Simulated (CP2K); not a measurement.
## Worked example: self-consistent single point of Li2Se (Fm-3m, 3 atoms in the cell) in CP2K

Method: PBE, GPW, DZVP-MOLOPT-SR-GTH basis, GTH-PBE potentials (GTH_POTENTIALS) (CP2K).

This input was run:

```
&GLOBAL
  PROJECT run
  RUN_TYPE ENERGY_FORCE
  PRINT_LEVEL MEDIUM
&END GLOBAL
&FORCE_EVAL
  METHOD Quickstep
  STRESS_TENSOR ANALYTICAL
  &DFT
    BASIS_SET_FILE_NAME BASIS_MOLOPT
    POTENTIAL_FILE_NAME GTH_POTENTIALS
    &QS
      METHOD GPW
      EPS_DEFAULT 1E-10
    &END QS
    &MGRID
      CUTOFF 400
      REL_CUTOFF 40
      NGRIDS 4
    &END MGRID
    &SCF
      SCF_GUESS ATOMIC
      EPS_SCF 1E-6
      MAX_SCF 100
      ADDED_MOS 4
      &DIAGONALIZATION
        ALGORITHM STANDARD
      &END DIAGONALIZATION
      &MIXING
        METHOD BROYDEN_MIXING
        ALPHA 0.2
        NBUFFER 10
      &END MIXING
      &SMEAR ON
        METHOD FERMI_DIRAC
        ELECTRONIC_TEMPERATURE [K] 116.05
      &END SMEAR
    &END SCF
    &KPOINTS
      SCHEME MONKHORST-PACK 7 7 7
    &END KPOINTS
    &XC
      &XC_FUNCTIONAL PBE
      &END XC_FUNCTIONAL
    &END XC
    &PRINT
      &MO
        EIGENVALUES T
        OCCUPATION_NUMBERS T
        NDIGITS 8
        FILENAME mo
        &EACH
          QS_SCF 0
        &END EACH
        ADD_LAST NUMERIC
      &END MO
      &MULLIKEN ON
      &END MULLIKEN
    &END PRINT
  &END DFT
  &SUBSYS
    &CELL
      A 4.20876300 0.00000000 0.00000000
      B 2.10438200 3.64489600 0.00000000
      C 2.10438200 1.21496500 3.43644100
      PERIODIC XYZ
    &END CELL
    &COORD
      Li       6.31314525     3.64489575     2.57733075
      Li       2.10438175     1.21496525     0.85911025
      Se       0.00000000     0.00000000     0.00000000
    &END COORD
    &KIND Li
      BASIS_SET DZVP-MOLOPT-SR-GTH-q3
      POTENTIAL GTH-PBE-q3
    &END KIND
    &KIND Se
      BASIS_SET DZVP-MOLOPT-SR-GTH-q6
      POTENTIAL GTH-PBE-q6
    &END KIND
  &END SUBSYS
  &PRINT
    &FORCES ON
    &END FORCES
    &STRESS_TENSOR ON
    &END STRESS_TENSOR
  &END PRINT
&END FORCE_EVAL
```

The program printed (abridged):

```
 GLOBAL| Method name                                                        CP2K
 GLOBAL| Project name                                                        run
 GLOBAL| Run type                                                   ENERGY_FORCE

 CELL| Volume [angstrom^3]:                                            52.716735
 CELL| Vector a [angstrom]:       4.209     0.000     0.000   |a| =     4.208763
 CELL| Vector b [angstrom]:       2.104     3.645     0.000   |b| =     4.208764
 CELL| Vector c [angstrom]:       2.104     1.215     3.436   |c| =     4.208764
 CELL| Angle (b,c), alpha [degree]:                                    60.000002
 CELL| Angle (a,c), beta  [degree]:                                    59.999996
 CELL| Angle (a,b), gamma [degree]:                                    59.999996
 CELL| Numerically orthorhombic:                                              NO
 CELL| Periodicity                                                           XYZ

 DFT| Spin restricted Kohn-Sham (RKS) calculation                            RKS
 DFT| Multiplicity                                                             1
 DFT| Number of spin states                                                    1
 DFT| Charge                                                                   0
 DFT| XC density smoothing                                                  NONE
 DFT| XC derivatives                                                          PW

 QS| Method:                                                                 GPW
 QS| Density plane wave grid type                        NON-SPHERICAL FULLSPACE
 QS| Number of grid levels:                                                    4
 QS| Density cutoff [a.u.]:                                                200.0
 QS| Multi grid cutoff [a.u.]: 1) grid level                               200.0
   [... lines left out ...]
 BRILLOUIN| Wavefunction type                                            COMPLEX
 BRILLOUIN| List of Kpoints [2 Pi/Bohr]                                      172
 BRILLOUIN| Number           Weight            X              Y              Z
 BRILLOUIN|     1           0.00583       -0.42857       -0.42857       -0.42857
 BRILLOUIN|     2           0.00583       -0.42857       -0.42857       -0.28571
 BRILLOUIN|     3           0.00583       -0.42857       -0.42857       -0.14286
   [... 169 lines left out ...]
 *******************************************************************************

 Extrapolation method: initial_guess

 Re-scaling the density matrix to get the right number of electrons
                  # Electrons              Trace(P)               Scaling factor
                           12                12.000                        1.000

 Number of electrons:                                                         12
 Number of occupied orbitals:                                                  6
 Number of molecular orbitals:                                                10

 Number of orbital functions:                                                 25
 Number of independent orbital functions:                                     25
 SCF WAVEFUNCTION OPTIMIZATION

  Step     Update method      Time    Convergence         Total energy    Change
     1 NoMix/Diag. 0.20E+00      -     0.85243180       -24.6518991388 -2.47E+01
     2 Broy./Diag. 0.20E+00      -     0.03947548       -24.2420836334  4.10E-01
     3 Broy./Diag. 0.20E+00      -     0.08884783       -24.4063478747 -1.64E-01
     4 Broy./Diag. 0.20E+00      -     0.00675221       -24.5282969917 -1.22E-01
     5 Broy./Diag. 0.20E+00      -     0.00360626       -24.5087964408  1.95E-02
     6 Broy./Diag. 0.20E+00      -     0.00036735       -24.5077870517  1.01E-03
     7 Broy./Diag. 0.20E+00      -     0.00019258       -24.5097912830 -2.00E-03
     8 Broy./Diag. 0.20E+00      -     0.00002391       -24.5095661027  2.25E-04
     9 Broy./Diag. 0.20E+00      -     0.00001959       -24.5095045512  6.16E-05
    10 Broy./Diag. 0.20E+00      -     0.00000112       -24.5095087090 -4.16E-06
    11 Broy./Diag. 0.20E+00      -     0.00000491       -24.5095134372 -4.73E-06
    12 Broy./Diag. 0.20E+00      -     0.00000008       -24.5095133393  9.79E-08
  *** SCF run converged in    12 steps ***

  Electronic density on regular grids:        -11.9999999995        0.0000000005
  Core density on regular grids:               11.9999999978       -0.0000000022
  Total charge density on r-space grids:       -0.0000000017
  Total charge density g-space grids:          -0.0000000017

  Overlap energy of the core charge distribution:               0.00000000000169
  Self energy of the core charge distribution:                -32.60683916680415
  Core Hamiltonian energy:                                      5.24168091619537
  Hartree energy:                                               8.69525890878626
  Exchange-correlation energy:                                 -5.83961399749568
  Electronic entropic energy:                                  -0.00000000000000
  Fermi energy:                                                 0.09616124014358

  Total energy:                                               -24.50951333931651
  Total energy (extrapolated to T->0):                        -24.50951333931651

                     Mulliken Population Analysis

 #  Atom  Element  Kind  Atomic population                           Net charge
       1     Li       1          2.641321                              0.358679
       2     Li       1          2.641321                              0.358679
       3     Se       2          6.717358                             -0.717358
 # Total charge                             12.000000                  0.000000

 ENERGY| Total FORCE_EVAL ( QS ) energy [hartree]            -24.509513275277996

 FORCES| Atomic forces [hartree/bohr]
 FORCES|   Atom     x               y               z               |f|
 FORCES|      1  1.72948670E-07  9.22973587E-08  6.47668931E-08   2.06457733E-07
 FORCES|      2 -1.72948668E-07 -9.22973580E-08 -6.47668908E-08   2.06457730E-07
 FORCES|      3  3.03404122E-15  9.89018783E-16  5.53726814E-16   3.23885437E-15
 FORCES| Sum     5.42554345E-15  1.68833829E-15  2.85989175E-15
 FORCES| Total atomic force                                       6.36128830E-15

 STRESS| Analytical stress tensor [bar]
 STRESS|                        x                   y                   z
 STRESS|      x        1.42118517301E+04   1.18451964996E+01   8.37581883569E+00
 STRESS|      y        1.18451964996E+01   1.41979829341E+04   4.81550667469E+00
 STRESS|      z        8.37581883569E+00   4.81550667469E+00   1.41945704156E+04
 STRESS| 1/3 Trace                                             1.42014683599E+04
```

The run converged in 12 iterations.

The starting cell comes from a database of computed structures (which also holds hypothetical and non-ambient phases and stackings), without a prior relaxation at this level. Values carry the incompleteness of an atom-centred basis.
